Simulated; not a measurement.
Model: monolayer WS2, 4x4 cell, one far atom fixed; cell 12.7 x 12.7 Å at 60°; in-plane lattice constant set by hand. Level of theory: PBE-D3(BJ) (plane waves to 420 eV, PAW). k mesh 1 x 1 x 1. The slab states were run without spin polarisation. No spin-orbit coupling. No Hubbard U. Cell and mesh are as stated and are not converged limits. All energies are electronic energies at 0 K, without vibrations. Relaxed states are local minima reached from one prepared geometry each.

One F2 a cell is brought to monolayer WS2. Relaxed result near the molecule:

```
atom   x (Å)  y (Å)  z (Å)
-----  -----  -----  -----
S(9)   6.332  9.128  4.052
F(a0)  6.237  9.008  7.716
F(a1)  6.294  9.083  5.909
```

Q: What is the energy change on arrival against the free F2 and the slab before, and how much of it is dispersion?

A: -0.56 eV (negative: bound); the D3 term gives -0.13 eV of it. Bonds to the surface: S(9)-F(a1) 1.86 Å. A bond of the molecule or of the site has already stretched, broken or formed on arrival.
